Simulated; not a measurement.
The reference is BeS in the zinc blende structure (space group F-43m, No. 216).

```yaml
crystal:
  lattice:
    - [0.00000, 2.43806, 2.43806]
    - [2.43806, 0.00000, 2.43806]
    - [2.43806, 2.43806, 0.00000]
  atoms:
    - { symbol: Be, position: [0.00000, 0.00000, 0.00000] }
    - { symbol: S, position: [0.25000, 0.25000, 0.25000] }
```

Cartesian axes are those of the cell as printed.

The values are results of an electronic-structure code, PBE, PAW, cutoff 420 eV, spin-orbit coupling left out, not measurements.

For the base:

| Item | Value |
|---|---|
| Valence-band top at Γ | 0.00, 0.00, 0.00 eV |
| Band gap | 3.15 eV |

Perturbation: tensor shear ε_xy = +0.86 % (engineering shear γ = 0.0172), atoms relaxed at fixed cell.

Q: What happens to the valence-band top at Γ?

A: The valence-band top at Γ (three highest levels, from the VBM) changes from 0.00, 0.00, 0.00 eV to 0.00, -0.06, -0.12 eV.

Q: What happens to the energy relative to the base?

A: The energy grows by 1.1 meV/atom.

Q: How does this affect the band gap?

A: The band gap decreases by 0.072 eV to 3.07 eV.

Q: What happens to the stress?

A: The stress (xx, yy, zz, yz, xz, xy; compression positive) comes out as (0.02, 0.02, 0.00, 0.00, 0.00, -1.42) GPa.

The cells carry an imposed strain or load. Stability against distortions was not tested.
